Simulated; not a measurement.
By hand: energy of the reaction between neutral defects in AlN (wurtzite, P6₃mc)

We look at the energy of the reaction between neutral defects in AlN (wurtzite, P6₃mc). Reaction: cell B + Al (fcc) → cell A. A negative value means that the right-hand side lies lower.

A: a supercell of 72 sites of AlN (wurtzite, P6₃mc) with Ca off the lattice sites (6 N at 2.15–2.39 Å and 6 Al at 2.34–2.47 Å); spin state with PBE: run without spin.

B: a supercell of 72 sites of AlN (wurtzite, P6₃mc) with Ca on an Al site (4 N at 2.19–2.25 Å); partly filled levels (a metallic host or states in the gap) with PBE; an odd number of electrons; spin state with PBE: parallel moments, net moment 1.0 μB a cell.

Method: PAW, neutral cells at 0 K with nuclei at rest, on structures from PBE. The program runs with its default PAW set. Other levels take these structures. The lattices are those relaxed with PBE, so at other levels the solids can be strained. Larger cells are relaxed from a start prepared with the learned potential CHGNet, on a coarser mesh till forces fall under 0.03 eV/Å, which some starts already meet. A dispersion term (D3(BJ), or D4 for r2SCAN) was computed beside these levels and is taken off wherever the name lacks it. No search over spin orders was made beyond those shown. Cell A has symmetry P3m1 within 0.02 Å and got no random move, so less symmetric positions, which may lie lower, weren't tried.

Total energies of the cells in eV, at zero smearing width. They compare only within one column; the weights balance every element.

```json
[
 {"cell": "A: AlN:Ca_i", "atoms": "73", "weight": "+1", "r2SCAN": "-35235.60648"},
 {"cell": "B: AlN:Ca_Al", "atoms": "72", "weight": "−1", "r2SCAN": "-34702.11288"},
 {"cell": "Al (fcc)", "atoms": "1", "weight": "−1", "r2SCAN": "-540.40590"}
]
```

r2SCAN: (-35235.60648) − (-34702.11288) − (-540.40590) = 6.912 eV.

What follows from the r2SCAN value: Per mole of the reaction as written, 6.912 eV × 96.485 = 666.9 kJ.
